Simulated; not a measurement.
CdS (wurtzite), pyramidal II {11-22} plane, cut in the gap of 0.44 Å between CdCd and SS layers, slip along 1/3<11-23>. One fault in a tilted periodic cell of 16 layers (14.301 Å high, held); atoms relax along the normal alone, which with the held height raises the peaks somewhat. Slip vector 8.015 Å long. k-points: Γ-centred 4×3×2 mesh; occupations: Fermi-Dirac, 0.050 eV; spin polarisation not allowed. No spin-orbit coupling.

**Question.** Predict the shape of the fault-energy line (peak, inner minima, steepest slope) from PBE.

**Answer.** 
highest fault energy on the line: 950 mJ/m² at 0.72 of the slip
inner minima (faults that can rest on this line): none on the points computed
steepest rise (ideal shear stress of rigid slip, from neighbouring points): 6.0 GPa
pressure of the held cell at the peak: -1.09 GPa
(fraction of slip, γ (mJ/m²)): (0.000, 0); (0.056, 75); (0.111, 276); (0.167, 545); (0.222, 770); (0.278, 858); (0.333, 820); (0.389, 724); (0.444, 627); (0.500, 565); (0.556, 566); (0.611, 657); (0.667, 826); (0.722, 950); (0.778, 857); (0.833, 585); (0.889, 291); (0.944, 77)
